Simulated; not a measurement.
```xyz
16
Lattice="3.6530 0.0000 0.0000 -1.8265 3.1636 0.0000 0.0000 0.0000 24.0346" Properties=species:S:1:pos:R:3 pbc="T T T"
Be     0.0000     0.0000     0.0004
Se     0.0000     0.0000     2.2528
Be     0.0000     4.2182     3.0054
Se     0.0000     4.2182     5.2452
Be     0.0000     2.1091     5.9999
Se     0.0000     2.1091     8.2523
Be     0.0000     4.2182     9.0101
Se     0.0000     4.2182    11.2611
Be     0.0000     2.1091    12.0189
Se     0.0000     2.1091    14.2700
Be     0.0000     4.2182    15.0279
Se     0.0000     4.2182    17.2789
Be     0.0000     2.1091    18.0368
Se     0.0000     2.1091    20.2878
Be     0.0000     4.2182    21.0405
Se     0.0000     4.2182    23.2805
```

Level of theory: PBE (plane waves to 420 eV, PAW). Spin–orbit coupling is left out; PBE gaps are too small against experiment. Its k-point mesh 9×9×2, Fermi–Dirac width 0.01 eV.

Which polytype is this, and how does it compare with the cubic form?

BeSe 8H (hchhhhhc), stacking ACBCBCBC, hexagonality 75 %, space group P3m1 (a stacking that need not occur in nature); +4.3 meV/atom against 3C, layer spacing over a = 0.8224 (ideal 0.8165).
